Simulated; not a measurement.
# SrTiO3: response to strain

Start from SrTiO3 in the cubic perovskite structure (space group Pm-3m, No. 221; a = 3.9365 Å). Axes: x, y, z lie along the cube axes.

Strains are applied to the cell and any free atomic positions relax; under biaxial strain the out-of-plane vector relaxes too; under stress the whole cell relaxes.

Method: PBE, PAW, cutoff 420 eV, no SOC, earlier PAW set.

| change | shortest interatomic distance | gap character | space group |
|---|---|---|---|
| base | 1.968 Å | indirect, R → Γ | Pm-3m (No. 221) |
| biaxial strain +0.75 %, plane normal [001], relaxed out of plane | ? | indirect, A → Γ | P4/mmm (No. 123) |
| biaxial strain +2.56 %, plane normal [001], relaxed out of plane | 1.939 Å | indirect, A → Γ | P4/mmm (No. 123) |
| isotropic strain −5.78 % | 1.854 Å | indirect, R → Γ | Pm-3m (No. 221) |
| uniaxial strain ε_yy = +3.01 % | 1.968 Å | indirect, A → Γ | P4/mmm (No. 123) |
| uniaxial strain ε_zz = +1.08 % | 1.968 Å | indirect, A → Γ | P4/mmm (No. 123) |
| uniaxial stress, 8 GPa compression along x | 1.917 Å | indirect, A → Γ | P4/mmm (No. 123) |

Question: Some entries are withheld; estimate them.

Answer: 
- biaxial strain +0.75 %, plane normal [001], relaxed out of plane, shortest interatomic distance: 1.959 Å

Beyond what the load breaks, stability against distortions was not tested. All final runs are without spin polarisation. Many cubic perovskites are stable only at high temperature; tilts and polar distortions were not tested. k-point labels follow each cell's own Brillouin zone.
